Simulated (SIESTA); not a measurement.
## Effort and miss along a sweep of SCF.FreeE.Tolerance: PdIn (P1, 2 atoms in the cell)

```yaml
crystal:
  lattice:
    - [3.25000, 0.00000, 0.00000]
    - [0.00000, 3.25000, 0.00000]
    - [0.00000, 0.00000, 3.25000]
  atoms:
    - { symbol: In, position: [0.49495, 0.50150, 0.49350] }
    - { symbol: Pd, position: [0.00505, 0.99850, 0.00650] }
```

Computed with GGA revPBE, numerical atomic orbitals TZP, PseudoDojo PBE standard norm-conserving potentials (rewritten from UPF to PSML) run with SIESTA 5.4.2.

Base settings: XC.functional = GGA; XC.authors = revPBE; potentials = PseudoDojo PBE standard; PAO.BasisSize = TZP; PAO.EnergyShift = 0.005 Ry; MeshCutoff = 300 Ry; kgrid.MonkhorstPack = 10 10 10; OccupationFunction = FD; ElectronicTemperature = 1160.45 K; MaxSCFIterations = 150.

Misses are taken against the tightest run, 1.0E-10 eV (SCF.DM.Tolerance: 1.0E-04 → default; SCF.DM.Converge: default → false; SCF.H.Converge: default → false; SCF.FreeE.Converge: default → true), which need not be fully converged itself. The energy is the free energy per atom.

Core times come from one kind of shared machine and are given to one figure; runs under 30 s give none.

The starting cell has typed, rounded lattice constants, without a prior relaxation at this level. Its atoms were displaced at random from the sites of space group no. 221. Spin polarisation is off. Values carry the incompleteness of an atom-centred basis. In the base run, with a pressure of about 8 GPa the cell is away from its equilibrium volume at this level.

| SCF.FreeE.Tolerance | energy less reference (meV/atom) | pressure less reference (GPa) | core time / reference (rough) |
|---|---|---|---|
| 1.0E-01 eV (SCF.DM.Tolerance: 1.0E-04 → default; SCF.DM.Converge: default → false; SCF.H.Converge: default → false; SCF.FreeE.Converge: default → true) | 23.25 | -0.37 | 0.2 |
| 1.0E-02 eV (SCF.DM.Tolerance: 1.0E-04 → default; SCF.DM.Converge: default → false; SCF.H.Converge: default → false; SCF.FreeE.Converge: default → true) | 23.25 | -0.37 | 0.2 |
| 1.0E-03 eV (SCF.DM.Tolerance: 1.0E-04 → default; SCF.DM.Converge: default → false; SCF.H.Converge: default → false; SCF.FreeE.Converge: default → true) | 0.00 | 0.00 | 0.2 |
| 1.0E-04 eV (SCF.DM.Tolerance: 1.0E-04 → default; SCF.DM.Converge: default → false; SCF.H.Converge: default → false; SCF.FreeE.Converge: default → true) | 0.00 | 0.00 | 0.2 |
| 1.0E-05 eV (SCF.DM.Tolerance: 1.0E-04 → default; SCF.DM.Converge: default → false; SCF.H.Converge: default → false; SCF.FreeE.Converge: default → true) | 0.00 | 0.00 | 0.2 |
| 1.0E-06 eV (SCF.DM.Tolerance: 1.0E-04 → default; SCF.DM.Converge: default → false; SCF.H.Converge: default → false; SCF.FreeE.Converge: default → true) | 0.00 | 0.00 | 0.3 |
| 1.0E-08 eV (SCF.DM.Tolerance: 1.0E-04 → default; SCF.DM.Converge: default → false; SCF.H.Converge: default → false; SCF.FreeE.Converge: default → true) | 0.00 | 0.00 | 0.3 |
| 1.0E-10 eV (SCF.DM.Tolerance: 1.0E-04 → default; SCF.DM.Converge: default → false; SCF.H.Converge: default → false; SCF.FreeE.Converge: default → true) | 0.00 | 0.00 | 1 |

Coarsest setting among those run that, with all tighter ones, holds the energy within 20 meV/atom of the reference: 1.0E-03 eV (SCF.DM.Tolerance: 1.0E-04 → default; SCF.DM.Converge: default → false; SCF.H.Converge: default → false; SCF.FreeE.Converge: default → true), off by 0.00 meV/atom; it needs about 0.2 of the reference's time.

The step from 1.0E-02 eV (SCF.DM.Tolerance: 1.0E-04 → default; SCF.DM.Converge: default → false; SCF.H.Converge: default → false; SCF.FreeE.Converge: default → true) to 1.0E-08 eV (SCF.DM.Tolerance: 1.0E-04 → default; SCF.DM.Converge: default → false; SCF.H.Converge: default → false; SCF.FreeE.Converge: default → true): it takes the miss in the energy from 23 to 0.00 meV/atom, for roughly 2 times the time.

Left out of this page: 1 run of the series stopped by limits of time or memory.
